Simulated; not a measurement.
Here is the system:

```
CELL_PARAMETERS angstrom
      0.00000     2.14521     2.33480
      2.14521     0.00000     2.33480
      2.14521     2.14521     0.00000
ATOMIC_POSITIONS crystal
  Si 0.00000 0.00000 0.00000
  C  0.25000 0.25000 0.25000
```

All values below come from PBE with spin-orbit coupling, rigid bands (plane waves, PAW). Condition of this run: uniaxial stress along [001] of -25 GPa (compression positive) (the target of the relaxation). Geometry: cell and atoms relaxed with PBEsol, then loaded as said.

Question: What conductivity effective mass do dilute holes have at 300 K?

Answer: 0.47 (x), 0.47 (y), 0.72 (z) mₑ.

Question: Predict the electron conductivity mass (n e² τ/σ) at 300 K, by direction if it differs.

Answer: 0.34 (x), 0.34 (y), 0.27 (z) mₑ.

Question: And the band gap?

Answer: 0.94 eV at this level; semilocal functionals usually fall short of the measured gap.

Rigid bands, one relaxation time for all states, no polarons. Geometry: cell and atoms relaxed with PBEsol.
